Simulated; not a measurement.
## CdTe, element substitutions

Take CdTe in the zinc blende structure (space group F-43m, No. 216) as the base.

```yaml
crystal:
  lattice:
    - [0.00000, 3.24476, 3.24476]
    - [3.24476, 0.00000, 3.24476]
    - [3.24476, 3.24476, 0.00000]
  atoms:
    - { symbol: Te, position: [0.75000, 0.75000, 0.75000] }
    - { symbol: Cd, position: [0.00000, 0.00000, 0.00000] }
```

Each row replaces one element on all its sites; cell and atoms are relaxed.

All numbers come from an electronic-structure code, PBEsol, PAW, cutoff 420 eV, no spin-orbit coupling, earlier PAW set.

```csv
change,volume per atom,band gap
base,34.16 Å³,0.65 eV
Te → Se,28.12 Å³,0.48 eV
Te → C,16.31 Å³,zero
Cd → Cu,24.22 Å³,zero
```

With Te present, leaving out spin-orbit coupling can change the band edges. No phonon test of stability was made. As relaxed here, CdC and CuTe are hypothetical phases, not in the database extracts checked. The final runs are not spin-polarised. An odd electron count without spin: CuTe.
